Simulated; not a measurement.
Consider interstitial Cu in theta Al2O3, charge state +1. All values below come from PBE, PAW (plane waves to 420 eV).

120-site cell at the relaxed PBE lattice, the Γ point alone, smearing 0.01 eV, spin-restricted, no finite-size correction. No zero-point or tunnelling terms. The host's phase is taken as given; its stability against other phases was not computed. The charge state is imposed; whether it is stable for some Fermi level was not computed. Sites that were not tried may lie lower.

Barriers: single points on a 2×2×2 k-point mesh shifted by half a step at the bands' geometries.

The step: one Cu atom jumps by itself; the atom moves 1.47 Å along (0.00, 0.50, 0.00) of the unit cell; the moving atom starts with neighbours 2 O at 1.80 Å and ends with 2 O at 1.80 Å.

What is the computed migration barrier of this step (PBE, PAW)?

0.11 eV, the same both ways. At the saddle the moving atom has neighbours Al at 2.36; O at 1.84, 2 O at 1.98, O at 2.37 Å. The program found a first-order saddle point.
